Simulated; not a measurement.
# Y: x(Sc) = 0.5, 8 atoms, Pmm2

Start from Y in the hcp (Mg type) structure (space group P6_3/mmc, No. 194; a = 3.6556 Å, c = 5.6787 Å).

The other end (x = 1) is Sc in the hcp (Mg type) structure (space group P6_3/mmc, No. 194): 24.65 Å³/atom, gap zero.

Modification: a fraction x = 0.5 of the Y sites is given to Sc, ordered in a cell of 8 atoms (starting symmetry Pmm2) and fully relaxed.

All numbers come from PBE, PAW, 420 eV (no SOC). Γ-centred 13×9×4 mesh, Fermi–Dirac width 0.05 eV, for the changed cell.

```json
[
 {"quantity": "volume per atom", "base": "32.86 Å³", "changed": "28.71 Å³", "shift": "-4.15 Å³"},
 {"quantity": "shortest interatomic distance", "base": "3.538 Å", "changed": "3.333 Å", "shift": "-0.205 Å"},
 {"quantity": "band gap", "base": "zero", "changed": "zero", "shift": "–"},
 {"quantity": "mixing energy (to 0.01 eV only: unlike meshes or grids)", "base": "–", "changed": "+0.04 eV/atom", "shift": "–"},
 {"quantity": "deviation of the volume from the linear (Vegard-type) interpolation", "base": "–", "changed": "-0.2 %", "shift": "–"}
]
```

Each cell is one ordered arrangement of few atoms, which overstates ordering effects compared with a random alloy. No phonon test of stability was made. The final runs are not spin-polarised. YSc has a high density of states at the Fermi level and may be magnetic at this level.
